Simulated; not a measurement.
The starting structures come from a database of crystals and need not be the phases stable at ambient conditions.

 Where the default PAW files enter, the runs use the earlier of the program's two default sets.

Here is the system:

```
CELL_PARAMETERS angstrom
      5.15394     0.00000     0.00000
      2.57659     4.89439     0.00000
     -0.00282    -2.71496     8.50456
ATOMIC_POSITIONS crystal
  Li 0.55868 0.88110 0.14697
  Li 0.05851 0.88066 0.64678
  Li 0.80898 0.38316 0.39781
  Li 0.31057 0.38176 0.89715
  Nb 0.98258 0.03470 0.00582
  Nb 0.48226 0.03487 0.50577
  Nb 0.23254 0.53468 0.25567
  Nb 0.73277 0.53451 0.75575
  O  0.25606 0.22406 0.36464
  O  0.21300 0.22389 0.05765
  O  0.69508 0.22403 0.18950
  O  0.81324 0.72400 0.30767
  O  0.33108 0.72392 0.43944
  O  0.75660 0.22361 0.86450
  O  0.26993 0.72382 0.11460
  O  0.71295 0.22368 0.55774
  O  0.19519 0.22404 0.68955
  O  0.31342 0.72364 0.80774
  O  0.83107 0.72401 0.93944
  O  0.76971 0.72345 0.61441
```

Space group of this cell: P1. The cell is taken as given; by r2SCAN its mean pressure is -5.4 GPa.

Method: r2SCAN (plane waves, PAW).

The current runs along the normal of the first two printed vectors; no spin-orbit coupling. Scaled by the factor s: all lengths (ions clamped). The meshes follow the cell: 8×8×4 and 8×6 across at s = 0.98, 8×8×4 and 8×6 across at s = 1.00, 8×6×4 and 8×6 across at s = 1.02.

| s | mean pressure (GPa) | slowest mid-gap decay constant κ (1/Å) |
|---|---|---|
| 0.98 | 8.4 | ? |
| 1.00 | -5.4 | 0.441 |
| 1.02 | -15.8 | 0.432 |

Question: Take the slope of the slowest mid-gap decay constant κ against ln s from the two given rows, extrapolate to s = 0.98, and say what the run there gives.

Answer: Slope = (0.432 − 0.441) / ln 1.02 = -0.454 1/Å. The line gives 0.441 + (-0.454) × ln 0.98 = 0.450 1/Å. The run gives 0.451 1/Å, which agrees with the line: a difference of 0.001 1/Å is no more than the rounding and the energy grid around mid-gap can resolve.
